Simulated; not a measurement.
Start from ZrSe2 in the CdI2 type structure (space group P-3m1, No. 164; a = 3.662 Å, c = 5.842 Å; layered, stacked along the Cartesian z axis).

The other end (x = 1) is ZrO₂ in the CdI2 type structure (space group P-3m1, No. 164; a hypothetical phase, not in the database extracts checked; layered, stacked along the Cartesian z axis): 13.51 Å³/atom, gap 3.92 eV; this end may not be an ambient phase.

Method: PBEsol-D3(BJ), PAW, 420 eV (no spin-orbit coupling).

O replaces a fraction x of Se; each row is one arrangement (x, atoms in the cell, starting space group or random), fully relaxed.

One change was made to it. Results:

```csv
quantity,base,after
mixing energy (to 0.01 eV only: unlike meshes or grids) (against an end that may be hypothetical),–,+0.06 eV/atom
band gap,zero,0.86 eV
```

Which change produced these results?
(A) x(O) = 0.375, 12 atoms, Pm
(B) x(O) = 0.75, 12 atoms, P2_1/m
(C) x(O) = 0.25, 6 atoms, Pm
(D) x(O) = 0.25, 12 atoms, P2/m

B, x(O) = 0.75, 12 atoms, P2_1/m. For comparison, the band gap in the other runs: x(O) = 0.375, 12 atoms, Pm gives 0.09 eV; x(O) = 0.25, 12 atoms, P2/m gives 0.41 eV; x(O) = 0.25, 6 atoms, Pm gives zero.

Each cell is one ordered arrangement of few atoms, which overstates ordering effects compared with a random alloy. No phonon test of stability was made. The final runs are not spin-polarised. Gaps under 0.05 eV, about the width of the smearing, are given as zero. A zero or small gap of ZrSe2, Zr4Se5O3 and Zr2Se3O can be the functional's error rather than a property of the material.
